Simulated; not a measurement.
## O interstitial started at a bond centre (germanium host)

Calculation: PBE, PAW (plane waves to 420 eV). Details: 64-site cell; 2×2×2 shifted k-points; start: bond centre of Ge and Ge, 2.49 Å; the functional closes the host's gap; finite-size errors of tenths of an eV; relaxed from one start, so a lower configuration may exist.

Neighbours after relaxation, in Å: of the O atom: Ge 1.80, Ge 1.80, Ge 2.90, Ge 3.03, Ge 3.22, Ge 3.44.

Formation energies E_f are those of the neutral cell. Chemical conditions: host crystal and elements as references (Δμ(O) = 0.00 eV; O taken from its element, since no compound that bounds it was computed at this level; only phases computed here count, gases as isolated molecules at 0 K). Reference phases: O: O2 molecule in a box.

The name describes the start; the neighbours show where the atoms ended.

```tsv
charge	moment (μB)	point group	largest move off a lattice site (Å)	E_f, host crystal and elements as references (eV)
0	not spin-polarised	C1	0.43	-1.30
```

Point groups are those of the whole cell at tolerances of 0.03 and 0.1 Å ("near" where only the looser one holds); none is given for unsettled states.
